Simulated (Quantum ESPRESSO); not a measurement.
Output of a Quantum ESPRESSO run (abridged):

```
     G-vector sticks info
     --------------------
     sticks:   dense  smooth     PW     G-vecs:    dense   smooth      PW
     Sum        1203     967    313                20043    14315    2691

     bravais-lattice index     =            5
     lattice parameter (alat)  =      12.0709  a.u.
     unit-cell volume          =     418.9958 (a.u.)^3
     number of atoms/cell      =            4
     number of atomic types    =            3
     number of electrons       =        34.00
     number of Kohn-Sham states=           21
     kinetic-energy cutoff     =      40.0000  Ry
     charge density cutoff     =     200.0000  Ry
     scf convergence threshold =      1.0E-10
     mixing beta               =       0.3000
     number of iterations used =            8  plain     mixing
     Exchange-correlation= SLA  PZ   NOGX NOGC
                           (   1   1   0   0   0   0   0)

     crystal axes: (cart. coord. in units of alat)
               a(1) = (   0.268977  -0.155294   0.950545 )
               a(2) = (   0.000000   0.310588   0.950545 )
               a(3) = (  -0.268977  -0.155294   0.950545 )

     reciprocal axes: (cart. coord. in units 2 pi/alat)
               b(1) = (  1.858895 -1.073233  0.350676 )
               b(2) = (  0.000000  2.146467  0.350676 )
               b(3) = ( -1.858895 -1.073233  0.350676 )

     ./k_lda_v1.4.uspp.F.UPF
     Pseudo is Ultrasoft + core correction, Zval =  9.0
     Using radial grid of  841 points,  6 beta functions with:
     Q(r) pseudized with  6 coefficients,  rinner =    1.500   1.500   1.500
                                                       1.500   1.500

     ./tl_lda_v1.2.uspp.F.UPF
     Pseudo is Ultrasoft + core correction, Zval = 13.0
     Using radial grid of  899 points,  6 beta functions with:
     Q(r) pseudized with  6 coefficients,  rinner =    1.100   1.100   1.100
                                                       1.100   1.100

     ./o_lda_v1.2.uspp.F.UPF
     Pseudo is Ultrasoft + core correction, Zval =  6.0
     Using radial grid of  737 points,  5 beta functions with:
     Q(r) pseudized with  8 coefficients,  rinner =    0.900   0.900   0.900
                                                       0.900   0.900

     atomic species   valence    mass     pseudopotential
     K                 9.00    39.09830     K ( 1.00)
     Tl               13.00   204.38000     Tl( 1.00)
     O                 6.00    15.99900     O ( 1.00)

      6 Sym. Ops. (no inversion) found

   Cartesian axes

     site n.     atom                  positions (alat units)
         1        K      tau(   1) = (   0.0000000   0.0000000   1.4336447  )
         2        Tl     tau(   2) = (   0.0000000   0.0000000   0.0000000  )
         3        O      tau(   3) = (   0.0000000   0.0000000   2.0876213  )
         4        O      tau(   4) = (   0.0000000   0.0000000   0.7640126  )

     number of k points=    19  Fermi-Dirac smearing, width (Ry)=  0.0015
                       cart. coord. in units 2pi/alat
        k(    1) = (   0.0000000   0.0000000   0.0000000), wk =   0.0160000
        k(    2) = (  -0.3717790  -0.2146467   0.0701352), wk =   0.0960000
        k(    3) = (  -0.7435579  -0.4292934   0.1402705), wk =   0.0960000
   [... 16 lines left out ...]

     Dense  grid:    20043 G-vectors     FFT dimensions: (  60,  60,  60)

     Smooth grid:    14315 G-vectors     FFT dimensions: (  50,  50,  50)

     Initial potential from superposition of free atoms

     starting charge      33.4938, renormalised to      34.0000

     negative rho (up, down):  4.923E-02 0.000E+00

     Self-consistent Calculation

     iteration #  1     ecut=    40.00 Ry     beta= 0.30
     Davidson diagonalization with overlap
     ethr =  1.00E-02,  avg # of iterations =  6.8

     negative rho (up, down):  5.156E-02 0.000E+00

     total energy              =    -266.20647234 Ry
     estimated scf accuracy    <       0.97646181 Ry

     iteration #  2     ecut=    40.00 Ry     beta= 0.30
     Davidson diagonalization with overlap
     ethr =  2.87E-03,  avg # of iterations =  2.0

     negative rho (up, down):  5.293E-02 0.000E+00

     total energy              =    -266.42837559 Ry
     estimated scf accuracy    <       0.05437230 Ry

     iteration #  3     ecut=    40.00 Ry     beta= 0.30
     Davidson diagonalization with overlap
     ethr =  1.60E-04,  avg # of iterations =  7.7

     negative rho (up, down):  5.544E-02 0.000E+00

     total energy              =    -266.43477231 Ry
     estimated scf accuracy    <       0.02084085 Ry

   [... 10 blocks of this kind left out ...]

     iteration # 14     ecut=    40.00 Ry     beta= 0.30
     Davidson diagonalization with overlap
     ethr =  3.64E-11,  avg # of iterations =  4.1

     negative rho (up, down):  5.648E-02 0.000E+00

     total energy              =    -266.43881153 Ry
     estimated scf accuracy    <          8.9E-10 Ry

     iteration # 15     ecut=    40.00 Ry     beta= 0.30
     Davidson diagonalization with overlap
     ethr =  2.62E-12,  avg # of iterations =  4.9

     negative rho (up, down):  5.647E-02 0.000E+00

     End of self-consistent calculation

          k = 0.0000 0.0000 0.0000 (  1799 PWs)   bands (ev):

   -20.4335  -9.0012  -8.2299  -3.8088  -3.7189  -3.7189  -2.0895  -2.0895
    -2.0367  -1.5790  -1.5790   3.3675   6.5474   6.5474   6.8681   7.4206
     7.4206   8.4490  12.7540  13.5153  16.5715

          k =-0.3718-0.2146 0.0701 (  1804 PWs)   bands (ev):

   -20.3837  -8.7921  -8.2615  -4.0406  -3.9073  -3.7978  -1.9479  -1.9313
    -1.7918  -1.5830  -1.5432   3.0068   5.8843   6.2340   6.4841   6.9290
     7.4148   9.8524  13.4028  14.1794  15.8783

   [... 17 blocks of this kind left out ...]

     the Fermi energy is     8.0047 ev

!    total energy              =    -266.43881153 Ry
     estimated scf accuracy    <          2.4E-11 Ry
     smearing contrib. (-TS)   =      -0.00000000 Ry
     internal energy E=F+TS    =    -266.43881153 Ry

     The total energy is F=E-TS. E is the sum of the following terms:
     one-electron contribution =     -54.71276496 Ry
     hartree contribution      =      51.30948746 Ry
     xc contribution           =     -85.25967740 Ry
     ewald contribution        =    -177.77585663 Ry

     convergence has been achieved in  15 iterations

     negative rho (up, down):  5.647E-02 0.000E+00

     Forces acting on atoms (cartesian axes, Ry/au):

     atom    1 type  1   force =    -0.00000000   -0.00000000   -0.00746032
     atom    2 type  2   force =     0.00000000   -0.00000000    0.00741999
     atom    3 type  3   force =     0.00000000    0.00000000    0.00037132
     atom    4 type  3   force =    -0.00000000   -0.00000000   -0.00033098

     Total force =     0.010534     Total SCF correction =     0.000006

     negative rho (up, down):  5.647E-02 0.000E+00
          total   stress  (Ry/bohr**3)                   (kbar)     P=      -43.98
  -0.00028073   0.00000000   0.00000000          -41.30        0.00        0.00
  -0.00000000  -0.00028073  -0.00000000           -0.00      -41.30       -0.00
  -0.00000000  -0.00000000  -0.00033548           -0.00       -0.00      -49.35

   JOB DONE.
```

Write an input that gives this output.

Other spellings and defaults could give the same log, and not every line can be read from it. The input that was run (DFT, LDA (PZ), plane waves, GBRV 1.5 ultrasoft (LDA) pseudopotentials):

```fortran
&control
  calculation = 'scf'
  prefix = 'scf'
  outdir = './tmp/'
  pseudo_dir = './'
  tprnfor = .true.
  tstress = .true.
/
&system
  ibrav = 5
  celldm(1) = 12.0708741347
  celldm(4) = 0.855302717159
  nat = 4
  ntyp = 3
  ecutwfc = 40
  ecutrho = 200
  occupations = 'smearing'
  smearing = 'fd'
  degauss = 0.00147
/
&electrons
  conv_thr = 1.0d-10
  mixing_beta = 0.3
/
ATOMIC_SPECIES
K     39.0983  k_lda_v1.4.uspp.F.UPF
Tl   204.3800  tl_lda_v1.2.uspp.F.UPF
O     15.9990  o_lda_v1.2.uspp.F.UPF
ATOMIC_POSITIONS angstrom
K     0.0000000000    0.0000000000    9.1575941883
Tl    0.0000000000    0.0000000000    0.0000000000
O     0.0000000000    0.0000000000   13.3349558838
O     0.0000000000    0.0000000000    4.8802311162
K_POINTS automatic
5 5 5  0 0 0
```

The starting cell comes from a database of computed structures (which also holds hypothetical and non-ambient phases and stackings), without a prior relaxation at this level. Its lattice was rescaled by up to half a per cent. One atom was moved a little off its site on purpose. With a pressure of about -4 GPa the cell is away from its equilibrium volume at this level.
